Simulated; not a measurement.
## What isotropic strain −5.39 % does to Mg₂FeH₆

The parent structure is Mg2FeH6 (space group Fm-3m, No. 225; a = 6.3440 Å).

It is then changed as follows: the cell is scaled by 0.9461 in all directions, atoms relaxed at fixed cell.

Level of theory: PBEsol (plane waves to 420 eV, PAW, scalar-relativistic without spin-orbit coupling). Settings: 9×9×9 k-points, 0.05 eV Fermi–Dirac smearing.

| quantity | base | changed | shift |
|---|---|---|---|
| volume per atom | 7.09 Å³ | 6.01 Å³ | -1.09 Å³ |
| shortest interatomic distance | 1.550 Å | 1.526 Å | -0.025 Å |
| energy relative to the base (free energy F) | 0 meV/atom | +57 meV/atom | +57 meV/atom |
| pressure | 0.01 GPa | 19.08 GPa | +19.07 GPa |
| band gap | 1.80 eV | 1.92 eV | +0.13 eV |
| gap character | direct at X | direct at X | – |
| width of the top valence band | 0.78 eV | 0.93 eV | +0.15 eV |
| largest internal atomic displacement | – | 0.059 Å | – |

Final structure:

```yaml
crystal:
  lattice:
    - [0.00000, 3.00105, 3.00105]
    - [3.00105, 0.00000, 3.00105]
    - [3.00105, 3.00105, 0.00000]
  atoms:
    - { symbol: Mg, position: [0.25000, 0.25000, 0.25000] }
    - { symbol: Mg, position: [0.75000, 0.75000, 0.75000] }
    - { symbol: Fe, position: [0.00000, 0.00000, 0.00000] }
    - { symbol: H, position: [0.74579, 0.25421, 0.74579] }
    - { symbol: H, position: [0.25421, 0.74579, 0.25421] }
    - { symbol: H, position: [0.74579, 0.25421, 0.25421] }
    - { symbol: H, position: [0.25421, 0.74579, 0.74579] }
    - { symbol: H, position: [0.74579, 0.74579, 0.25421] }
    - { symbol: H, position: [0.25421, 0.25421, 0.74579] }
```

Cost of the whole job for the changed cell (relaxation, final SCF and bands): about 26 core-seconds (a rough figure).

Relaxations keep the symmetry of their start, so a distortion to a lower symmetry or another phase is not found. The cell may lie outside the range where this phase exists. In one run the seeded moments were lost during the SCF. No spin polarisation for Mg2FeH6.

The program is an electronic-structure code.
